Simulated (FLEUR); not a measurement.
Short convergence ladders for HfO₂ (I4mm, 3 atoms in the cell)

```
CELL_PARAMETERS angstrom
      0.00000     2.53238     2.53238
      2.53238     0.00000     2.53238
      2.53238     2.53238     0.00000
ATOMIC_POSITIONS crystal
  Hf 0.00987 0.00987 0.99013
  O  0.25000 0.25000 0.25000
  O  0.75000 0.75000 0.75000
```

Base method: FLEUR with PBE, all-electron FLAPW (FLEUR), scalar-relativistic valence.

Base settings: Kmax = 4.5 1/bohr; GmaxXC = 18 1/bohr; xcFunctional = pbe; jspins = 1; l_soc = F; mode = hist; fermiSmearingEnergy = 0.00073499 Htr; mesh (inpgen div1-3) = 3 3 3; inpgen gamma flag = false; Gmax = 18 1/bohr.

**The setting Gmax**

Moved along: GmaxXC.

The mesh stays at the base's, so the ladder's end is converged at best in this setting alone.

Only quantities that move along the ladder and can be compared are tabulated; the gap is left out on so coarse a mesh.

| Gmax | free energy less the last step's (meV/atom) |
|---|---|
| 9.9 1/bohr | 5.96 |
| 11.2 1/bohr | -1.31 |
| 13.5 1/bohr | 0.05 |
| 15.8 1/bohr | -0.02 |
| 18 1/bohr | 0.02 |
| 20.2 1/bohr | 0.00 |
| 22.5 1/bohr | 0.00 |

Coarsest Gmax that holds the free energy within 5 meV/atom of the last step, with all finer ones: 11.2 1/bohr; the step before is off by 6.0 meV/atom.

**The density cutoff**

Moved along: GmaxXC.

The second cell is the first with its lattice scaled by 0.98.

The mesh stays at the base's, so the ladder's end is converged at best in this setting alone.

Only quantities that move along the ladder and can be compared are tabulated; the gap is left out on so coarse a mesh.

```tsv
Gmax	free energy less the last step's (meV/atom)	energy of the compressed cell less the first (meV/atom)
9 1/bohr	4.32	61.94
10.1 1/bohr	4.96	62.16
11 1/bohr	0.09	61.97
12.7 1/bohr	-0.93	61.85
14.2 1/bohr	0.31	61.80
15.6 1/bohr	-0.04	61.76
18 1/bohr	0.00	61.76
```

Coarsest Gmax that holds the free energy within 0.5 meV/atom of the last step, with all finer ones: 14.2 1/bohr; the step before is off by 0.93 meV/atom.

The energy difference between the two cells stays within 1 meV/atom of the last step's from 9 1/bohr on, the total only from 11 1/bohr on: much of the error is common to both cells and cancels.

Two neighbours can agree and both be off: 9 1/bohr and 10.1 1/bohr differ by 0.64 meV/atom in the free energy, yet lie 4.32 and 4.96 meV/atom from the last step.

On the base run: the starting cell has typed, rounded lattice constants, without a prior relaxation at this level. Its lattice was rescaled by up to half a per cent. One atom was moved a little off its site on purpose. Values depend on the basis (sphere radii, cutoffs, local orbitals), which need not be converged.
